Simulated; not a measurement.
A geometry from early in the relaxation of S on the 1x1 (0001) surface of hexagonal WC (cut with top plane W), one in a 2x2 cell, started at the site 'over C at depth 1.4 Å'.

```
CELL_PARAMETERS angstrom
      5.84411     0.00000     0.00000
     -2.92206     5.06115     0.00000
      0.00000     0.00000    28.00000
ATOMIC_POSITIONS crystal
  W  0.00000 0.00000 0.34912
  W  0.00000 0.50000 0.34912
  W  0.50000 0.00000 0.34912
  W  0.50000 0.50000 0.34912
  C  0.33333 0.16667 0.39763
  C  0.33333 0.66667 0.39763
  C  0.83333 0.16667 0.39763
  C  0.83333 0.66667 0.39763
  W  0.00000 0.00000 0.44911
  W  0.00000 0.50000 0.44911
  W  0.50000 0.00000 0.44911
  W  0.50000 0.50000 0.44911
  C  0.33333 0.16667 0.50000
  C  0.33333 0.66667 0.50000
  C  0.83333 0.16667 0.50000
  C  0.83333 0.66667 0.50000
  W  0.00000 0.00000 0.55089
  W  0.00000 0.50000 0.55089
  W  0.50000 0.00000 0.55089
  W  0.50000 0.50000 0.55089
  C  0.33333 0.16667 0.60237
  C  0.33333 0.66667 0.60237
  C  0.83333 0.16667 0.60237
  C  0.83333 0.66667 0.60237
  W  0.00000 0.00000 0.65088
  W  0.00000 0.50000 0.65088
  W  0.50000 0.00000 0.65088
  W  0.50000 0.50000 0.65088
  S  0.33333 0.16667 0.72803
```

Slab: 29 atoms, 8.4 Å thick at the start under the adsorbate (thin: gaps and levels are the slab's own); k 6x6x1, smearing 0.1 eV, dipole-corrected; one frame; symmetry of the start imposed; no spin, no spin-orbit, no U, no dispersion correction.

Question: Which of the free atoms feel forces over three tenths of the largest with PBE, and what are they? Held atoms (counted from 1): 1, 2, 3, 4, 5, 6, 7, 8, 9, 10, 11, 12.

Answer: 

| atom | Fx (eV/Å) | Fy | Fz |
|---|---|---|---|
| S29 | 0.00 | 0.00 | -4.04 |
| W25 | -0.71 | -0.41 | 1.52 |
| W27 | 0.71 | -0.41 | 1.52 |
| W28 | 0.00 | 0.82 | 1.52 |
